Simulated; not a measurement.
Take PtS (space group P4_2/mmc, No. 131; a = 3.531 Å, c = 6.112 Å) as the base.

(Cell as relaxed with PBE.)

Levels (PAW): PBE (420 eV, no spin-orbit coupling); PBEsol (420 eV, no spin-orbit coupling).

Each level relaxes its own structure.

| quantity | PBE | PBEsol |
|---|---|---|
| volume per atom | 19.06 Å³ | … |
| lattice parameter a | 3.531 Å | … |
| lattice parameter c | 6.112 Å | … |
| band gap | 0.42 eV | … |
| gap character | direct at M | … |
| electron mass | 0.82 mₑ along c, 1.2 mₑ across | … |

What does PBEsol give?


- volume per atom, PBEsol: 18.32 Å³
- lattice parameter a, PBEsol: 3.475 Å
- lattice parameter c, PBEsol: 6.067 Å
- band gap, PBEsol: 0.52 eV
- gap character, PBEsol: direct at M
- electron mass, PBEsol: 0.82 mₑ along c, 1.4 mₑ across

PBE's volume per atom lies 0.74 Å³ above PBEsol's (4.0 %); PBE's lattice parameter a lies 0.056 Å above PBEsol's (1.6 %); PBE's lattice parameter c lies 0.045 Å above PBEsol's (0.7 %); PBE's band gap lies 0.106 eV below PBEsol's; the two agree on the gap character. Neither level is exact; PBEsol is the comparison here, not a measurement.

With Pt present, leaving out spin-orbit coupling can change the band edges. Masses are band curvatures over ±0.01 Å⁻¹ around the edge. Whether these cells are dynamically stable was not tested.
